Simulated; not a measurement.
Functionals compared on the (100) surface of rock-salt BaO in its 1x1 cell (cut with top plane Ba + O, bottom plane Ba + O), outermost plane spacing 2.79 Å in the ideal cut, in the program (plane waves, PAW). The structure was relaxed with PBE; the other rows are single points on it, each with its references at the same level. Cutoff 420 eV (500 eV for r2SCAN). Ionisation potential less electron affinity is the bulk band gap; PBE's edges come from a band calculation, the others move with the bulk's levels on the slab's mesh. HSE06 used the coarser mesh 4x4x1.

Set-up: 10 atoms, Ba5O5, 11.1 Å thick at the start; mesh 7x7x1; 0.025 eV smearing; dipole correction on; all atoms relaxed; held to the start's symmetry, so lower structures may exist; no spin, no spin-orbit, no U. These notes are the PBE run's.

```
functional  surface energy (J/m²)  ionisation potential (eV)  electron affinity (eV)          rough cost of the single point
----------  ---------------------  -------------------------  ----------------------  --------------------------------------
PBE                          0.31                       3.25                    1.14                                       –
LDA                          0.48                       3.58                    1.61  about 30 core-seconds (a rough figure)
PBEsol                       0.39                       3.30                    1.30          around 40 core-seconds (rough)
RPBE                         0.21                       3.11                    0.89          around 40 core-seconds (rough)
r2SCAN                       0.42                       3.34                    0.91                 roughly 60 core-seconds
HSE06                           ?                          ?                       ?             very roughly 5 core-minutes
```

Problem. Some entries are withheld; supply them.

Solution. 
- HSE06, surface energy (J/m²): 0.37
- HSE06, ionisation potential (eV): 3.93
- HSE06, electron affinity (eV): 0.56

The program is a code for electronic structure.
